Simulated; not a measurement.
Defect migration in rhombohedral GeTe: interstitial Ge, charge state +2. The step: a concerted move, in which Ge travels most; the atom moves 3.01 Å along (0.30, -0.39, 0.15) of the unit cell; the moving atom starts with neighbours 2 Ge at 2.70, Ge at 2.79; Te at 2.63, Te at 2.95, Te at 3.04, Te at 3.37 Å and ends with Ge at 2.62, Ge at 2.83, Ge at 3.12, Ge at 3.16; Te at 2.78, Te at 2.86, Te at 2.88, Te at 3.24 Å. DFT values are from the program (plane-wave PAW, 420 eV unless said) in a cell of 54 host sites, spin-restricted, static, with no finite-size correction. The charge state is imposed; whether it is stable for some Fermi level was not computed. Sites that were not tried may lie lower. The start lies 0.38 eV above the lowest site run (PBE). For the PBE band: the saddle point's order was not checked.

```json
[
 {"Level": "PBE, one k-point at (0.125, 0.250, 0.250), band relaxed", "Forward barrier (eV)": "0.50", "Cost of the band or of the saddle's single point": "around 60 core-minutes (rough)"},
 {"Level": "PBE, a 2×2×2 k-point mesh shifted by half a step along c, same geometries", "Forward barrier (eV)": "0.45", "Cost of the band or of the saddle's single point": "about 6 core-minutes (a rough figure)"},
 {"Level": "r2SCAN at 500 eV, one k-point at (0.125, 0.250, 0.250), same geometries", "Forward barrier (eV)": "___", "Cost of the band or of the saddle's single point": "roughly 2.8 core-minutes"}
]
```

Task: Complete the blanks.

Result: 
- r2SCAN at 500 eV, one k-point at (0.125, 0.250, 0.250), same geometries, Forward barrier (eV): 0.63

The program is a code for electronic structure.
